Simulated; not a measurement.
## TlInTe2, response to strain

The reference is TlInTe2 (space group I4/mcm, No. 140; a = 8.403 Å, c = 7.133 Å). Axes: x, y, z lie along a, b, c of the conventional cell.

Strains are applied to the cell and any free atomic positions relax; under biaxial strain the out-of-plane vector relaxes too.

Levels (PAW): PBEsol (420 eV, scalar-relativistic without spin-orbit coupling); r2SCAN (500 eV, no SOC).

Band gaps by level, all at the geometries relaxed with PBEsol:

| case | PBEsol | r2SCAN |
|---|---|---|
| base | 0.27 eV | 0.61 eV |
| biaxial strain +1.83 %, plane normal [001], relaxed out of plane | 0.43 eV | ? |
| isotropic strain −5.03 % | zero | zero |

### Question
Some entries are withheld; estimate them.

### Answer

- biaxial strain +1.83 %, plane normal [001], relaxed out of plane, r2SCAN: 0.82 eV

Single points use the geometry relaxed with PBEsol. A case with no gap was solved on a k-mesh chosen for an insulator, which is coarse for it. Spin-orbit coupling, missing from the scalar runs, can matter with Te and Tl. No phonon test of stability was made. The final runs are not spin-polarised. The zero or small gap of TlInTe2 can change with the level of theory.
